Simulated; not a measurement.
End structure of the (111)B surface of zinc-blende GaAs (in the relaxation like top atoms buckled by 0.3 Å), As-terminated, 2x2 with 3 OH on 4 top atoms (bottom of the slab: 3 H on 4 bottom sites):

```xyz
41
Lattice="8.1256 0.0000 0.0000 -4.0628 7.0370 0.0000 0.0000 0.0000 31.0000" Properties=species:S:1:pos:R:3 pbc="T T T"
Ga     1.9743     1.2061     9.6029
Ga     6.1497     1.2058     9.6003
Ga    -0.0022     4.6258     9.6016
Ga     4.0574     4.6931    10.2175
As    -0.0009     2.3454    10.5464
As     4.0621     2.2734    10.5083
As    -1.9706     5.9010    10.5097
As     1.9635     5.9021    10.5052
Ga     0.0000     2.3457    13.0067
Ga     4.0628     2.3457    13.0067
Ga    -2.0314     5.8641    13.0067
Ga     2.0314     5.8641    13.0067
As     0.0000     0.0000    13.8360
As     4.0628     0.0000    13.8360
As    -2.0314     3.5185    13.8360
As     2.0314     3.5185    13.8360
Ga    -0.0387    -0.0260    16.3154
Ga     4.0930    -0.0109    16.3158
Ga    -2.0326     3.5217    16.3463
Ga     2.0403     3.5533    16.3107
As     2.0219     1.1693    17.0130
As     6.0913     1.1754    17.2129
As     0.0096     4.6962    17.1760
As     4.0628     4.6872    17.2197
Ga     1.9993     1.1544    19.4459
Ga     6.0988     0.9778    19.7392
Ga     0.1713     4.7919    19.6808
Ga     3.8952     4.7943    19.7436
As     0.0118     2.3576    20.3077
As     4.0129     2.3178    20.2988
As    -2.0166     5.8693    20.3113
As     2.0180     5.8592    20.9262
H      2.0126     1.1811     8.0378
H      6.1122     1.1900     8.0351
H     -0.0110     4.6674     8.0363
O      0.1508     2.2607    22.1301
H      1.0965     2.3363    22.3621
O      3.5144     2.0292    22.0752
H      4.1863     2.4097    22.6685
O     -2.0262     6.0371    22.1341
H     -1.4874     6.8187    22.3652
```

Slab: 41 atoms, 14.8 Å thick at the start with caps and adatoms; k 3x3x1, smearing 0.025 eV, dipole-corrected; single point; no symmetry held, on the structure that PBE left; no spin, no spin-orbit, no U. It is one candidate, not shown to be the stable structure of the face.

Task: What is the computed gap of the slab on its k-mesh (r2SCAN, at the PBE geometry run with an electronic-structure code)?

Result: 0.95 eV

Task: What highest filled level below the top vacuum level does r2SCAN, at the PBE geometry give?

Result: 5.29 eV
